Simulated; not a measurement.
Start of a relaxation of (Hf,La)(O,F)O alloy cell HfLaFO3 (polar orthorhombic (Pca2_1) start), prepared with a machine-learned potential:

```xyz
24
Lattice="-0.2046 5.4205 5.3745 0.0169 -5.5973 5.5520 5.6230 -5.6235 -0.0092" Properties=species:S:1:pos:R:3 pbc="T T T"
La    -0.1231    -4.2097     6.6875
La    -0.1276     1.1894     6.6460
Hf     5.5603    -7.3157     4.0308
Hf     5.3961    -1.8272     3.9319
Hf     2.4199     1.5578     3.9319
La     2.5448    -4.1883     4.0104
Hf     2.6587    -1.8333     6.8657
La     2.8585    -7.1788     6.8956
F      2.1888    -4.9751     7.4900
O      1.9824    -0.0254     7.3211
F      4.0183    -5.8221     5.0626
F      3.5056     0.0624     4.9377
O      0.8743     0.0834     4.2100
O      0.9814    -5.7423     5.1026
F      4.7224    -6.2157     2.2661
O      4.7587    -6.1589     8.0411
O      3.8205    -3.0649     8.1600
O      4.1224    -3.1390     2.7012
O      1.2378     2.5766     5.1930
O      1.2739    -2.5253     5.4576
O      4.1883    -8.4081     5.2856
O      4.0658    -2.6184     5.3906
O      1.2614    -2.6808     8.2068
O      1.1545    -2.6452     2.7462
```

All values below come from PBE (plane waves to 420 eV, PAW). No spin–orbit coupling. Its k-point mesh 4×4×4, Fermi–Dirac width 0.01 eV.

Held fixed: nothing of the cell; free forces relaxed under 0.03 eV/Å.

Problem. What does it relax into, and how much energy is released?

Solution. The energy falls by 0.766 eV, and the end has space group P1.

```xyz
24
Lattice="-0.0076 5.4709 5.4952 0.0279 -5.4223 5.4487 5.4409 -5.4690 -0.0189" Properties=species:S:1:pos:R:3 pbc="T T T"
La     0.0749    -4.0780     6.7073
La    -0.0728     1.3583     6.8146
Hf     5.4741    -7.1066     3.8758
Hf     5.4887    -1.5193     3.8988
Hf     2.7034     1.4495     3.9010
La     2.6812    -4.0317     4.0369
Hf     2.6580    -1.5901     6.8482
La     2.6916    -6.9262     6.6796
F      2.7846    -4.3686     6.5478
O      1.4087    -0.2329     7.8844
F      4.4345    -5.6543     5.1142
F      2.9101     0.2323     5.7210
O      1.2227    -0.0372     3.3085
O      1.0483    -5.6620     5.1714
F      4.0858    -5.6754     2.5442
O      4.1937    -5.4175     8.6833
O      3.9887    -2.6383     8.1433
O      4.1354    -2.7609     2.6634
O      1.3683     2.4664     5.2307
O      1.3127    -2.2704     5.3980
O      4.1372    -8.2997     5.1420
O      4.1331    -2.2389     5.3959
O      1.4447    -2.7455     8.1385
O      1.2434    -2.7467     2.7036
```
